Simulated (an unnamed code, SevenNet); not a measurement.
## Equilibrium lattice constant a of NiSi₂ (model structure, started from the AlB2 type, P6/mmm, No. 191, 3 atoms in the cell) at several levels of theory

No measured value is used here.

| level (code) | value (Å) |
|---|---|
| SevenNet-0 | 4.150 |
| LDA (unnamed code) | 4.184 |
| PBE (unnamed code) | 4.259 |
| PBEsol (unnamed code) | 4.214 |
| PBE-D3(BJ) (unnamed code) | 3.981 |
| r²SCAN (unnamed code) | 4.220 |
| r²SCAN+rVV10 (unnamed code) | 4.211 |

Spin-polarised start: LDA, PBE, PBEsol, PBE-D3(BJ), r²SCAN, r²SCAN+rVV10. At every level but PBE-D3(BJ), the cell moved over 20 % in volume from its start. LDA, PBE, PBEsol, PBE-D3(BJ), r²SCAN, r²SCAN+rVV10: the starting moments vanished in the run, and other orders were not tried. PBE-D3(BJ): the relaxation ended in a different cell, stretched along c (c = 4.62 Å, against 2.46 to 2.57 Å at the other levels), so its a can't be compared with the others and doesn't show a contraction by dispersion. That run also warned that an interatomic distance lies near a switch of the dispersion term, which can move the cell. Cutoffs differ between the levels. The unnamed code's density-functional and Hartree–Fock values are scalar-relativistic unless marked +SOC, with PAW data made under PBE.

Machine-learned potentials (SevenNet-0) are trained on DFT data: a solid inside that data is no test of them.

A model structure was made by putting elements into a prototype or built by hand; it is no filed structure, need not be a known phase, and can be a saddle point held by its symmetry.

The unnamed code is an electronic-structure program.
